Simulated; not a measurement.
## Response to strain in TaC

Take TaC in the rock salt structure (space group Fm-3m, No. 225; a = 4.4623 Å; relaxed with 0.1 eV smearing) as the base. Axes: x, y, z lie along the cube axes.

Strains are applied to the cell and any free atomic positions relax; under biaxial strain the out-of-plane vector relaxes too; under stress the whole cell relaxes.

Calculations: Kohn–Sham DFT with the r2SCAN functional, run with PAW and 500 eV plane waves, no spin-orbit coupling.

Notes on the quantities. energy relative to the base: free energy F; pressure: mean of the normal stresses, compression positive.

```csv
change,energy relative to the base,volume per atom,space group,pressure
base,0 meV/atom,11.11 Å³,Fm-3m (No. 225),0.0 GPa
"biaxial strain +3.53 %, plane normal [001], relaxed out of plane",+63 meV/atom,11.76 Å³,I4/mmm (No. 139),-15.8 GPa
"biaxial strain −4.86 %, plane normal [111], relaxed out of plane",+119 meV/atom,10.42 Å³,R-3m (No. 166),25.0 GPa
"biaxial strain −1.86 %, plane normal [111], relaxed out of plane",+16 meV/atom,10.84 Å³,R-3m (No. 166),8.7 GPa
"biaxial strain −0.13 %, plane normal [111], relaxed out of plane",+0.1 meV/atom,11.09 Å³,R-3m (No. 166),0.6 GPa
isotropic strain −3.44 %,+140 meV/atom,10.00 Å³,Fm-3m (No. 225),44.2 GPa
isotropic strain +2.12 %,+44 meV/atom,11.83 Å³,Fm-3m (No. 225),-18.7 GPa
uniaxial strain ε_yy = +0.54 %,+0.7 meV/atom,11.17 Å³,I4/mmm (No. 139),-1.8 GPa
"uniaxial stress, 3 GPa tension along x",+0.5 meV/atom,11.14 Å³,I4/mmm (No. 139),–
"uniaxial stress, 2 GPa tension along z",+0.2 meV/atom,11.13 Å³,I4/mmm (No. 139),–
```

Stability under load was not tested beyond the relaxation. All final runs are without spin polarisation. An odd electron count without spin: TaC.
